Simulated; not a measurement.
Effect of Lu on a Li site, symmetric start on Li3N

Consider a 16-atom supercell of Li3N (space group P6/mmm, No. 191; a = 3.607 Å, c = 3.845 Å) at its relaxed geometry.

Now apply this change: one Li atom is replaced by Lu, atoms relaxed at fixed cell.

Calculations: PBEsol, no spin-orbit coupling. Γ-centred 7×7×7 mesh, Fermi–Dirac width 0.01 eV.

The pressure goes from zero to 10.1 GPa and the energy gained by relaxation is 0.33 eV. The largest displacement of a host atom from its site in the perfect cell comes out as 0.11 Å and the mean distance from the defect site to its nearest host atoms is still 1.92 Å.

Final structure:

```yaml
crystal:
  lattice:
    - [7.21429, 0.00000, 0.00000]
    - [-3.60715, 6.24776, 0.00000]
    - [3.60715, 6.24776, 3.84457]
  atoms:
    - { symbol: Lu, position: [0.50000, 0.50000, 0.50000] }
    - { symbol: Li, position: [0.50000, 0.00000, 0.50000] }
    - { symbol: Li, position: [0.00000, 0.50000, 0.50000] }
    - { symbol: Li, position: [0.00000, 0.00000, 0.50000] }
    - { symbol: Li, position: [0.17540, 0.35080, 0.00000] }
    - { symbol: Li, position: [0.17540, 0.82460, 0.00000] }
    - { symbol: Li, position: [0.66667, 0.33333, 0.00000] }
    - { symbol: Li, position: [0.64920, 0.82460, 0.00000] }
    - { symbol: Li, position: [0.35080, 0.17540, 0.00000] }
    - { symbol: Li, position: [0.33333, 0.66667, 0.00000] }
    - { symbol: Li, position: [0.82460, 0.17540, 0.00000] }
    - { symbol: Li, position: [0.82460, 0.64920, 0.00000] }
    - { symbol: N, position: [0.00000, 0.00000, 0.00000] }
    - { symbol: N, position: [0.00000, 0.50000, 0.00000] }
    - { symbol: N, position: [0.50000, 0.00000, 0.00000] }
    - { symbol: N, position: [0.50000, 0.50000, 0.00000] }
```

The magnetic state is the one reached from the starting moments; the real material's order can differ, and small cells can't hold many antiferromagnetic ones. The cell is small, so the values are those of an ordered compound at a high defect concentration; dilute-limit values will differ. A case with no gap was solved on a k-mesh chosen for an insulator, which is coarse for it. The defect started on the symmetric site and kept its symmetry, so it may sit on a saddle. Seeded moments were not kept for Lu on a Li site. The defect cell is spin-polarised and ends with 0.0 μB.
